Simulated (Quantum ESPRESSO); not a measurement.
A self-consistent single point of BaAlSiH (P3m1, 4 atoms in the cell) with Quantum ESPRESSO.

Computed with PBEsol, PseudoDojo standard norm-conserving (PBESOL) pseudopotentials (plane waves; Quantum ESPRESSO 7.5).

The change in words: lattice scaled by 0.98; K_POINTS: automatic 5 5 3 0 0 0 → automatic 9 9 7 0 0 0. Reference geometry:
```xyz
4
Lattice="4.3126 0.0000 0.0000 -2.1563 3.7348 0.0000 0.0000 0.0000 5.2362" Properties=species:S:1:pos:R:3 pbc="T T T"
Ba     0.0000     0.0000     0.0523
Al     2.1563     1.2449     2.4362
Si     0.0000     2.4899     2.8397
H      2.1563     1.2449     0.7064
```

Reference input (self-consistent single point, DFT, PBEsol, plane waves, PseudoDojo standard norm-conserving (PBESOL) pseudopotentials): ecutwfc = 75 Ry; occupations = smearing; smearing = fd; degauss = 0.00147 Ry; potentials = {Ba: Ba.upf, Al: Al.upf, Si: Si.upf, H: H.upf}; K_POINTS = automatic 5 5 3 0 0 0; conv_thr = 1e-10 Ry; mixing_beta = 0.5. This run's input differs from it in these lines:

```diff
@@ -10,4 +10,4 @@
  ibrav = 4
- celldm(1) = 8.149554698
- celldm(3) = 1.21418337817
+ celldm(1) = 7.986563447
+ celldm(3) = 1.21418334055
  nat = 4
@@ -29,8 +29,8 @@
 ATOMIC_POSITIONS {angstrom}
-Ba    0.000000000    0.000000000    0.052304771
-Al    2.156279313    1.244928442    2.436159264
-Si    0.000000000    2.489856883    2.839663687
-H     2.156279313    1.244928442    0.706420734
+Ba    0.000000000    0.000000000    0.051258673
+Al    2.113153685    1.220029849    2.387435958
+Si    0.000000000    2.440059697    2.782870273
+H     2.113153685    1.220029849    0.692292284
 K_POINTS {automatic}
-5 5 3  0 0 0
+9 9 7  0 0 0
```

Output (repeated stretches shortened):

```
     Self-consistent Calculation

     iteration #  1     ecut=    75.00 Ry     beta= 0.50

     Threshold (ethr) on eigenvalues was too large:
     Diagonalizing with lowered threshold

     total energy              =     -70.37865542 Ry
     estimated scf accuracy    <       0.13305633 Ry

     iteration #  2     ecut=    75.00 Ry     beta= 0.50

     total energy              =     -70.39420124 Ry
     estimated scf accuracy    <       0.00962038 Ry

     iteration #  3     ecut=    75.00 Ry     beta= 0.50

     total energy              =     -70.39678202 Ry
     estimated scf accuracy    <       0.00108733 Ry

   [... 5 blocks of this kind left out ...]

     iteration #  9     ecut=    75.00 Ry     beta= 0.50

     total energy              =     -70.39742122 Ry
     estimated scf accuracy    <          3.2E-10 Ry

     iteration # 10     ecut=    75.00 Ry     beta= 0.50
     End of self-consistent calculation

     the Fermi energy is     7.8044 ev

!    total energy              =     -70.39742122 Ry
     estimated scf accuracy    <          5.0E-11 Ry
     smearing contrib. (-TS)   =      -0.00000000 Ry
     internal energy E=F+TS    =     -70.39742122 Ry

     convergence has been achieved in  10 iterations

     Forces acting on atoms (cartesian axes, Ry/au):

     atom    1 type  1   force =     0.00000000    0.00000000   -0.00647729
     atom    2 type  2   force =     0.00000000   -0.00000000    0.01457438
     atom    3 type  3   force =     0.00000000    0.00000000    0.00435650
     atom    4 type  4   force =    -0.00000000   -0.00000000   -0.01245359

     Total force =     0.020699     Total SCF correction =     0.000007

          total   stress  (Ry/bohr**3)                   (kbar)     P=       20.84
   0.00017677   0.00000000   0.00000000           26.00        0.00        0.00
   0.00000000   0.00017677   0.00000000            0.00       26.00        0.00
  -0.00000000  -0.00000000   0.00007143           -0.00       -0.00       10.51

   JOB DONE.
```

The run converged in 10 iterations. Against the reference run the free energy drops by 2.8 meV/atom, the pressure goes from -1.48 to 2.08 GPa, the largest force goes from 0.203 to 0.375 eV/Å and the gap on the mesh goes from 1.152 to 0.865 eV. The lattice and the k-mesh changed together, so these differences are not the effect of compression alone. The drop in energy in particular owes its sign to the change of mesh: the pressures, negative before and more strongly positive after, point to a small rise on compression.

The starting cell comes from a database of computed structures (which also holds hypothetical and non-ambient phases and stackings), without a prior relaxation at this level. Its lattice was rescaled by up to half a per cent. One atom was moved a little off its site on purpose. For this run, on top of that: lattice scaled by 0.98. Another mesh or the band path of this cell gives a smaller gap, so this value is not converged in the mesh.

Cost on one core of a shared machine: roughly 50 s.
